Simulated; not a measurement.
Base system: MoP₂ (space group Cmc2_1, No. 36; a = 3.124 Å, b = 11.142 Å, c = 4.952 Å; a cell from a computed database, its experimental status unchecked).

The change: every P is replaced by Bi; the structure is relaxed again.

Levels (PAW): PBEsol (420 eV, without spin-orbit coupling); PBEsol+SOC (420 eV, with spin-orbit coupling).

The geometry is relaxed with PBEsol.

PBEsol pressure: 0.0 GPa

**Question.** How does going to PBEsol+SOC change the pressure?

**Answer.** The pressure goes from zero to 0.2 GPa.

Single points use the geometry relaxed with PBEsol. Differences between runs with and without spin-orbit coupling are approximate. Whether these cells are dynamically stable was not tested. As relaxed here, Bi2Mo is a hypothetical phase, not in the database extracts checked. The runs without spin-orbit coupling are not spin-polarised.
